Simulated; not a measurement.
Input and output of a self-consistent single point for ZnAl2O4 (Fd-3m, 14 atoms in the cell) (unnamed code).

Method of the run: PBE+U, PAW files (plane waves; the unnamed code).

```xyz
14
Lattice="0.0000 3.9783 3.9783 3.9783 0.0000 3.9783 3.9783 3.9783 0.0000" Properties=species:S:1:pos:R:3 pbc="T T T"
Al     2.9837     4.9728     2.9837
Al     4.9728     2.9837     2.9837
Al     2.9837     2.9837     4.9728
Al     4.9728     4.9728     4.9728
Zn     0.0000     0.0000     0.0000
Zn     1.9891     1.9891     1.9891
O      4.8614     3.0951     4.8614
O      6.8506     5.0842     5.0842
O      4.8614     4.8614     3.0951
O      5.0842     6.8506     5.0842
O      3.0951     3.0951     3.0951
O      6.8506     6.8506     6.8506
O      3.0951     4.8614     4.8614
O      5.0842     5.0842     6.8506
```

Reference input (self-consistent single point, DFT, PBE, plane waves, PAW files): kpoints.mp_grid.grid = 7 7 7; hamiltonian.xc = pbe; hamiltonian.pseudopotentials = {kind: paw} (the program's default PAW files); scf.occupations.method = gaussian; scf.occupations.width = 0.02 eV. This run's input differs from it in these lines:

Unnamed-code input:
```diff
@@ -28,2 +28,6 @@
     kind: paw
+  hubbard:
+    sites:
+      - { species: Zn, l: d, u_eff: 6.0 }
+    projectors: ortho-atomic
 scf:
```

Output, abridged:

```
SCF iter   1: F=—  HF=-13348.711026 eV  |F-HF|=—  |Δ(HF+E_count)|=         —  Δρ=1.35e-1  dr2=1.66e1  ethr=3.10e-3  ⟨swp⟩=7.2  Hψ=5036  notcnv=0  defer=20
all-band conjugate gradients solve this SCF's bands
preconditioner: auto → Resta (q_TF=auto, 2.550 Å⁻¹)
SCF iter   2: F=—  HF=-13343.996870 eV  |F-HF|=—  |Δ(HF+E_count)|=    4.71e0  Δρ=3.95e-2  dr2=1.34e0  ethr=3.10e-3  ⟨swp⟩=3.0  Hψ=2377  notcnv=0  defer=158
   [... lines left out ...]
SCF iter   6: F=—  HF=-13343.579638 eV  |F-HF|=—  |Δ(HF+E_count)|=   1.73e-3  Δρ=6.53e-4  dr2=3.20e-4  ethr=6.31e-6  ⟨swp⟩=2.0  Hψ=1756  notcnv=0  defer=162
SCF iter   7: F=—  HF=-13343.579870 eV  |F-HF|=—  |Δ(HF+E_count)|=   2.32e-4  Δρ=1.32e-4  dr2=1.94e-5  ethr=3.80e-7  ⟨swp⟩=2.4  Hψ=1718  notcnv=0  defer=162
SCF iter   8: F=—  HF=-13343.579888 eV  |F-HF|=—  |Δ(HF+E_count)|=   1.79e-5  Δρ=2.12e-5  dr2=4.71e-7  ethr=2.31e-8  ⟨swp⟩=2.0  Hψ=1647  notcnv=0  defer=162
SCF iter   9: F=-13343.579889 eV  HF=-13343.579889 eV  |F-HF|=4.03e-9  |Δ(HF+E_count)|=   5.35e-7  Δρ=3.06e-6  dr2=9.55e-9  ethr=1.19e-10  ⟨swp⟩=14.9  Hψ=7215  notcnv=0
SCF 1 converged in 9 iterations: F = -13343.579889 eV  dr2 = 9.55e-9
Free energy (F): -13343.579889 eV
Internal energy: -13343.579889 eV  (E = F + TS)
E sigma→0 (E₀):  -13343.579889 eV
Fermi energy:    10.317202 eV
--- Forces (eV/Å), atoms counted from 1 ---
  atom   1  Al     0.00000000     0.00000000     0.00000000
  atom   2  Al     0.00000000    -0.00000000    -0.00000000
  atom   3  Al     0.00000000     0.00000000     0.00000000
  atom   4  Al     0.00000000     0.00000000    -0.00000000
  atom   5  Zn     0.00000000     0.00000000     0.00000000
  atom   6  Zn     0.00000000    -0.00000000     0.00000000
  atom   7  O      0.08384852    -0.08384852     0.08384852
  atom   8  O      0.08384852    -0.08384852    -0.08384852
  atom   9  O      0.08384852     0.08384852    -0.08384852
   [... lines left out ...]
--- Stress (GPa, compression-positive) ---
       18.478436      -0.000000      -0.000000
       -0.000000      18.478436       0.000000
       -0.000000       0.000000      18.478436
  P = ⅓ Tr σ = 18.4784 GPa (184.784 kbar)
  The stress holds the Pulay correction. Without it, at fixed plane waves, as pw.x and ABINIT print it: P = 17.9761 GPa
Occupation matrices written to occupation_matrices
```

The run converged in 9 iterations. Against the reference run the pressure goes from 18.06 to 18.48 GPa, the largest force goes from 0.204 to 0.145 eV/Å and the gap on the mesh goes from 4.447 to 4.683 eV.

The starting cell has typed, rounded lattice constants, without a prior relaxation at this level. Its lattice was rescaled by a random factor within 2.5 % of one. Spin polarisation is off. The U value is a test value. With a pressure of about 18 GPa the cell is away from its equilibrium volume at this level. The unnamed code's pressure includes its estimate of the finite-basis (Pulay) stress. Without the estimate this run gives 17.98 GPa.
